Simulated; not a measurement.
Defect migration in KF (Fm-3m): interstitial Li, charge state +1. Level of theory: PBE, PAW (plane waves to 420 eV).

64-site cell at the relaxed PBE lattice, the Γ point alone, smearing 0.01 eV, spin-restricted, no finite-size correction. No zero-point or tunnelling terms. The charge state is imposed; whether it is stable for some Fermi level was not computed. Sites that were not tried may lie lower.

Barriers: single points on a 2×2×2 k-point mesh shifted by half a step at the bands' geometries.

Relaxed starting cell (atoms counted from 1):

```xyz
65
Lattice="10.8412 0.0000 0.0000 0.0000 10.8412 0.0000 0.0000 0.0000 10.8412" Properties=species:S:1:pos:R:3 pbc="T T T"
K      0.0017     0.0004     0.0104
K     -0.0404    -0.0424     5.4385
K     -0.0404     5.4284    -0.0308
K      0.0058     5.4030     5.4147
K      5.4291    -0.0422    -0.0308
K      5.4049     0.0038     5.4145
K      5.4044     5.4034     0.0171
K      5.6300     5.6277     5.6411
F      2.7235     0.0311     0.0420
F      2.6950    -0.0653     5.4438
F      2.6946     5.4325    -0.0523
F      2.9634     5.1664     5.1795
F      8.1269     0.0010     0.0118
F      8.0969     0.0316     5.4147
F      8.0970     5.4046     0.0438
F      8.1930     5.4332     5.4453
K      0.0047     2.7230     2.7349
K     -0.0407     2.6987     8.1801
K     -0.0410     8.1686     2.7084
K      0.0019     8.1263     8.1362
K      5.6283     2.4980     2.5123
K      5.4049     2.7236     8.1349
K      5.4040     8.1213     2.7347
K      5.4293     8.1691     8.1802
F      2.9640     2.9602     2.9749
F      2.6951     2.6929     8.2025
F      2.6940     8.1900     2.7037
F      2.7235     8.0947     8.1059
F      8.1919     2.6935     2.7056
F      8.0965     2.7226     8.1073
F      8.0960     8.0948     2.7330
F      8.1270     8.1260     8.1366
K      2.7243     0.0030     2.7339
K      2.6997    -0.0428     8.1792
K      2.5003     5.6258     2.5121
K      2.7250     5.4029     8.1338
K      8.1699    -0.0426     2.7091
K      8.1276     0.0005     8.1370
K      8.1240     5.4033     2.7352
K      8.1708     5.4284     8.1811
F      0.0322     0.0313     2.7324
F      0.0019     0.0008     8.1360
F     -0.0631     5.4330     2.7049
F      0.0333     5.4041     8.1062
F      5.4342    -0.0654     2.7046
F      5.4058     0.0318     8.1064
F      5.1667     5.1673     2.9737
F      5.4351     5.4334     8.2044
K      2.7250     2.7231     0.0154
K      2.5018     2.4985     5.6392
K      2.6994     8.1677    -0.0314
K      2.7252     8.1214     5.4137
K      8.1697     2.6987    -0.0301
K      8.1243     2.7232     5.4153
K      8.1270     8.1264     0.0113
K      8.1705     8.1687     5.4387
F      0.0329     2.7223     0.0434
F     -0.0621     2.6932     5.4445
F      0.0017     8.1259     0.0107
F      0.0331     8.0947     5.4143
F      5.4345     2.6934    -0.0516
F      5.1695     2.9611     5.1792
F      5.4052     8.0953     0.0430
F      5.4353     8.1911     5.4448
Li     4.0667     4.0642     4.0768
```
Cell charge +1.

End state 1 differs by these moves (Å; atoms that move under 0.08 Å are left out):

| atom | element | Δx | Δy | Δz |
|---|---|---|---|---|
| 3 | K | 0.00 | 0.00 | 0.08 |
| 5 | K | 0.00 | 0.00 | 0.08 |
| 8 | K | 0.00 | 0.00 | -0.42 |
| 11 | F | 0.00 | 0.00 | 0.13 |
| 12 | F | 0.00 | 0.00 | 0.51 |
| 21 | K | -0.22 | 0.23 | 0.22 |
| 22 | K | 0.22 | -0.23 | 0.22 |
| 25 | F | -0.27 | -0.27 | -0.31 |
| 26 | F | 0.27 | 0.27 | -0.31 |
| 27 | F | 0.03 | -0.10 | 0.05 |
| 28 | F | -0.03 | 0.10 | 0.05 |
| 29 | F | -0.10 | 0.03 | 0.05 |
| 30 | F | 0.10 | -0.03 | 0.05 |
| 35 | K | 0.23 | -0.22 | 0.22 |
| 36 | K | -0.23 | 0.22 | 0.22 |
| 43 | F | 0.10 | -0.03 | 0.05 |
| 44 | F | -0.10 | 0.03 | 0.05 |
| 45 | F | -0.03 | 0.10 | 0.05 |
| 46 | F | 0.03 | -0.10 | 0.05 |
| 47 | F | 0.27 | 0.27 | -0.31 |
| 48 | F | -0.27 | -0.27 | -0.31 |
| 50 | K | 0.00 | 0.00 | -0.41 |
| 51 | K | 0.00 | 0.00 | 0.08 |
| 53 | K | 0.00 | 0.00 | 0.08 |
| 61 | F | 0.00 | 0.00 | 0.13 |
| 62 | F | 0.00 | 0.00 | 0.51 |
| 65 | Li | 0.00 | 0.00 | 2.71 |

Question: What is the computed forward and backward barriers to end state 1 (PBE, PAW)?

Answer: forward 0.87 eV, backward 0.87 eV; at the saddle point atom 65 has neighbours 2 F at 1.71 Å. The saddle point's order was not checked, and it lies on a symmetry element of the cell, where a band can be held.
